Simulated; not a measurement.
Functionals compared on the (101) surface of rutile IrO2 in its 1x1 cell (cut with top plane 2 O, bottom plane 2 O), outermost plane spacing 0.80 Å in the ideal cut, in the program (plane waves, PAW). The structure was relaxed with PBE; the other rows are single points on it, each with its references at the same level. Cutoff 420 eV (500 eV for r2SCAN).

Set-up: 30 atoms, Ir10O20, 12.0 Å thick at the start; mesh 8x7x1; 0.1 eV smearing; dipole correction on; all atoms relaxed; held to the start's symmetry, so lower structures may exist; no spin, no spin-orbit, no U. These notes are the PBE run's.

```
functional  surface energy (J/m²)  work function of the top face (eV)         rough cost of the single point
----------  ---------------------  ----------------------------------  -------------------------------------
PBE                          1.63                                5.29                                      –
LDA                          2.20                                5.71                 roughly 6 core-minutes
PBEsol                       1.92                                5.38  about 6 core-minutes (a rough figure)
RPBE                         1.35                                5.13            very roughly 5 core-minutes
r2SCAN                       2.00                                5.41                roughly 21 core-minutes
```

The program is a first-principles code.
